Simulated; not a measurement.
Adsorption energy and surface dipole of O2 on the 1x1 (100) surface of beta Ga2O3 (cut with top plane Ga + 2 O), one in a 2x1 cell, started at the site 'top Ga', worked from the runs' numbers; total energies count from the potentials' own zero.

Host crystal: beta Ga2O3, with a band gap (PBE, scalar-relativistic without spin-orbit coupling).

Method: PBE with D3(BJ) dispersion (plane waves to 420 eV, PAW).

Slab: 42 atoms, 10.2 Å thick at the start under the adsorbate (thin: gaps and levels are the slab's own); k 3x4x1, smearing 0.01 eV, dipole-corrected; 20 atoms held, the rest relaxed; no symmetry held; spin-polarised from one start with parallel moments (other orders not tried), ending with about 2.0 μB a cell; orders that need a larger cell were not tried, no spin-orbit, no U. At the end no host atom lies within bonding distance. In D3-corrected PBE it is, or lies within 0.03 eV of, the lowest of the starts that converged.

```
quantity                                                            value
----------------------------------------------------------  -------------
slab with the adsorbate                                     -75294.766 eV
clean slab, same cell and mesh                              -74164.705 eV
reference, O2(g)                                             -1129.944 eV
area of the cell                                                 36.24 Å²
change of the step from the bottom to the top vacuum level      -0.216 eV
```

Q: What is the adsorption energy against this reference?

A: E(slab + adsorbate) − E(slab) − E(reference) = -0.12 eV, so in this state the adsorbate is more stable than in the reference, at a coverage of 2.76 a nm².

Q: What dipole does adsorption add to the slab along the outward normal (Helmholtz relation, ε₀ = 0.005526 e/(V·Å))?

A: p = −ε₀·A·ΔV = 0.043 e·Å = 0.21 D; its positive end points to the vacuum, which lowers the vacuum level.
